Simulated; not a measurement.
For rock-salt CsH, PBEsol (plane waves, PAW) gives:

| Item | Result |
|---|---|
| lattice parameter a | 6.255 Å |
| enthalpy of formation | -0.198 eV/atom |

Q: What does r²SCAN (PAW) give for the same quantities?

A: 
- lattice constant a: 6.383 Å (rises by 2.0 %)
- formation enthalpy: -0.260 eV/atom (moves by -0.062 eV/atom)

For comparison: formation enthalpy -0.281 eV/atom (measured, 298 K, copied from a table, unchecked, no zero-point or thermal correction; as tabulated in the CRC Handbook).

Changes are worked out from the printed values.

Unless a cell is named, each level is at its own relaxed cell (PBEsol 30.60, r²SCAN 32.50 Å³/atom).

The program's density-functional and Hartree–Fock values are scalar-relativistic unless marked +SOC, with PAW data made under PBE.
